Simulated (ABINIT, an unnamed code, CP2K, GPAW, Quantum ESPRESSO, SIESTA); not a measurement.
## One structure in several programs: MoTe₂ (P1, 6 atoms in the cell)

Self-consistent single point.

```yaml
crystal:
  lattice:
    - [1.76000, -3.04841, 0.00000]
    - [1.76000, 3.04841, 0.00000]
    - [0.00000, 0.00000, 13.96000]
  atoms:
    - { symbol: Te, position: [0.31731, 0.66430, 0.87689] }
    - { symbol: Te, position: [0.66492, 0.33088, 0.38003] }
    - { symbol: Te, position: [0.67162, 0.33122, 0.12090] }
    - { symbol: Te, position: [0.34806, 0.67987, 0.62190] }
    - { symbol: Mo, position: [0.32607, 0.67174, 0.25007] }
    - { symbol: Mo, position: [0.67200, 0.32200, 0.75021] }
```

All programs got the same cell, k-point mesh and kind of occupations (in the unnamed code's words: kpoints.mp_grid.grid = 5 5 1; scf.occupations.method = fermi_dirac; scf.occupations.width = 0.05 eV); potentials, basis and cutoffs are each program's usual ones.

```csv
code,model,pressure (GPa),largest force (eV/Å),gap on the mesh (eV),cutoff
unnamed code,"PBE, default PAW files",3.70,1.090,0.693,420 eV
SIESTA,"GGA PBE, numerical atomic orbitals DZP, PseudoDojo PBE standard norm-conserving potentials (rewritten from UPF to PSML)",6.72,1.424,0.719,grid 350 Ry
Quantum ESPRESSO,"PBE, PSlibrary PAW (PBE) pseudopotentials",3.82,1.099,0.675,55 Ry
CP2K,"PBE, GPW, DZVP-MOLOPT-SR-GTH basis, GTH-PBE potentials (GTH_POTENTIALS)",5.89,1.138,0.677,grid 500 Ry
ABINIT,"PBE, PAW (JTH v2.0 PBE PAW)",4.68,1.116,0.650,40 Ry
GPAW,"PBE, GPAW PAW datasets PBE (gpaw-data 1.0.1)",3.07,1.076,0.685,550 eV
```

Size of the force on each atom (eV/Å): Sizes of forces hide their directions.

| code | Te1 | Te2 | Te3 | Te4 | Mo5 | Mo6 |
|---|---|---|---|---|---|---|
| unnamed code | 0.948 | 0.273 | 0.426 | 0.676 | 0.691 | 1.090 |
| SIESTA | 1.424 | 0.572 | 0.774 | 1.096 | 0.731 | 1.157 |
| Quantum ESPRESSO | 0.993 | 0.279 | 0.447 | 0.711 | 0.696 | 1.099 |
| CP2K | 1.130 | 0.338 | 0.535 | 0.825 | 0.721 | 1.138 |
| ABINIT | 1.058 | 0.302 | 0.489 | 0.768 | 0.709 | 1.116 |
| GPAW | 0.889 | 0.279 | 0.403 | 0.631 | 0.682 | 1.076 |

Gaps are read on the mesh.

The spread over the programs that give each value: pressure within 3.65 GPa; largest force within 0.348 eV/Å; gap on the mesh within 0.069 eV.

The starting cell has typed, rounded lattice constants, without a prior relaxation at this level. Its atoms were displaced at random from the sites of space group no. 194. On the unnamed code's run: Spin-orbit coupling is off. In the base run, with a pressure of about 4 GPa the cell is away from its equilibrium volume at this level. In the base run, forces exceed 1 eV/Å.

Question: Why do the programs differ, and what cannot be compared?

Answer: Differences of this kind can come from the potentials, where these differ, and from what each basis and cutoff leave unconverged. The valence holds different numbers of electrons (unnamed code 92, SIESTA 92, Quantum ESPRESSO 52, CP2K 52, ABINIT 52, GPAW 52). The zero of total energies and Fermi levels follows the potentials and each program's conventions, so they are not compared here. SIESTA and CP2K use small atom-centred bases, whose incompleteness enters pressures, forces and empty levels differently from a plane-wave cutoff. The unnamed code's pressure is given at a fixed set of plane waves, as the other plane-wave codes print theirs; with its correction for the finite basis it is 3.73 GPa. In the pressure, SIESTA (by 2.96) and CP2K (by 2.13) lie more than 1 GPa from the median of the plane-wave programs. In the force vectors, SIESTA (by 0.536), CP2K (by 0.190), ABINIT (by 0.108) and GPAW (by 0.107) lie more than 0.08 eV/Å from the median of the plane-wave programs.

Left out of this page: Elk and FLEUR (stopped by limits of time or memory).

Keys are those of the unnamed code.
